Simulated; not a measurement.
Consider interstitial Cu in tetragonal SrTiO3, charge state +1. Method: PBE, PAW (plane waves to 420 eV).

Cell of 160 host sites held at the relaxed PBE lattice; one k-point at (0.250, 0.250, 0.250); Fermi-Dirac width 0.01 eV, spin-restricted; finite-size errors left in. Static, classical nuclei. The charge state is imposed; whether it is stable for some Fermi level was not computed. Sites that were not tried may lie lower.

The step: several atoms move together, Cu the farthest; the atom moves 2.06 Å along (0.18, 0.18, 0.19) of the unit cell; the moving atom starts with neighbours 2 O at 1.90, O at 1.91 Å and ends with 2 O at 1.90, O at 1.94 Å. On the band's own sampling the forward barrier is 1.05 eV. Harmonic modes of the moving Cu atom alone, all others held, come from finite differences of 0.015 Å. The check of the saddle point's order was inconclusive.

Question: Give the atom's modes at both geometries.

Answer: start 5.7, 6.0, 8.2 THz; saddle point 2.3i, 5.1 and 8.8 THz.

Question: What attempt frequency and zero-point change of the barrier follow from these modes alone, and what classical rate at 700 K?

Answer: ν = (5.7 × 6.0 × 8.2) / (5.1 × 8.8) ≈ 6.2 THz. The zero-point energy changes the barrier by h/2 × (13.9 − 19.9) THz = -0.012 eV. The classical rate is ν exp(−1.05/0.0603) ≈ 200000 s⁻¹. One atom's modes give a rough prefactor, not that of the whole cell.
